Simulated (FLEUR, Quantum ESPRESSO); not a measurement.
Code comparison for Gd2CCl2 (P-3m1, 5 atoms in the cell)

Self-consistent single point.

```
CELL_PARAMETERS angstrom
      3.76523     0.00000     0.00000
     -1.88261     3.26078     0.00000
      0.00000     0.00000     9.43428
ATOMIC_POSITIONS crystal
  Gd 0.33333 0.66667 0.35460
  Gd 0.66667 0.33333 0.64540
  C  0.00000 0.00000 0.50000
  Cl 0.33333 0.66667 0.83093
  Cl 0.66667 0.33333 0.16907
```
Moments meant for the start (each program seeds them in its own way; μB, in the order of the atoms Gd Gd C Cl Cl): 7.0 7.0 0.0 0.0 0.0.

All programs got the same cell, k-point mesh and kind of occupations, and the same starting moments (in Quantum ESPRESSO's words: occupations = smearing; smearing = fd; degauss = 0.000734986 Ry; nspin = 2; K_POINTS = automatic 8 8 3 0 0 0); potentials, basis and cutoffs are each program's usual ones.

```
code                                                                        model  largest force (eV/Å)  size of the net moment (μB/atom)           cutoff
----------------  ---------------------------------------------------------------  --------------------  --------------------------------  ---------------
Quantum ESPRESSO             PBEsol, SSSP 1.1.2 efficiency (PBE) pseudopotentials                 0.430                              2.00            50 Ry
FLEUR             PBEsol, all-electron FLAPW (FLEUR), scalar-relativistic valence                 0.224                              2.80  Kmax 3.8 1/bohr
```

Size of the force on each atom (eV/Å): Sizes of forces hide their directions.

| code | Gd1 | Gd2 | C3 | Cl4 | Cl5 |
|---|---|---|---|---|---|
| Quantum ESPRESSO | 0.430 | 0.430 | 0.000 | 0.351 | 0.351 |
| FLEUR | 0.068 | 0.068 | 0.000 | 0.224 | 0.224 |

The spread over the programs that give each value: largest force within 0.206 eV/Å; size of the net moment within 0.80 μB/atom.

The starting cell comes from a database of computed structures (which also holds hypothetical and non-ambient phases and stackings), without a prior relaxation at this level. On Quantum ESPRESSO's run: Spin-orbit coupling is off. The magnetic order is the one reached from the typed start; others were not searched systematically. With U or open f shells several self-consistent states can exist. The f electrons are in the valence without U or exact exchange, which can misplace them near the Fermi level. Spin-orbit terms, which matter for f shells, are left out.

Question: Why do the programs differ, and what cannot be compared?

Answer: The two runs ended in different electronic states. FLEUR's has 14 μB per cell, about 7.0 μB on each Gd (the half-filled 4f shell expected of Gd³⁺) and a gap. Quantum ESPRESSO's has only 10 μB per cell, with about 6.1 μB on each Gd and −1.1 μB on C, which is not that expected state. The forces thus belong to different states, and their spread does not measure how well the programs agree for one state. Potentials, basis and cutoffs can add differences of their own. The zero of total energies and Fermi levels follows the potentials and each program's conventions, so they are not compared here. FLEUR treats all electrons, but the usual bases taken here (sphere radii, linearisation, local orbitals, empty states) were not tested for convergence, so the values are no reference for the others. Site moments depend on each program's spheres or projections; the total moment of the cell does not.

Left out of this page: unnamed code (with a known weakness of the program).
